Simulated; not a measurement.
Energy of GePt (space group No. 187) less that of GePt (space group No. 62), by level of theory

The No. 187 cell is a hypothetical WC-type structure; the No. 62 cell is of the MnP type. No measured value is used here.

```json
[
 {"level (code)": "PBE", "value (meV/atom)": "239"},
 {"level (code)": "PBEsol", "value (meV/atom)": "262"},
 {"level (code)": "PBE-D3(BJ)", "value (meV/atom)": "[?]"},
 {"level (code)": "r²SCAN", "value (meV/atom)": "254"}
]
```

Complete the blanks.


- PBE-D3(BJ), value (meV/atom): 266

Density-functional levels without +SOC have no spin–orbit coupling. Each level is taken at its own relaxed cell. The program's density-functional and Hartree–Fock values are scalar-relativistic unless marked +SOC, with PAW data made under PBE.
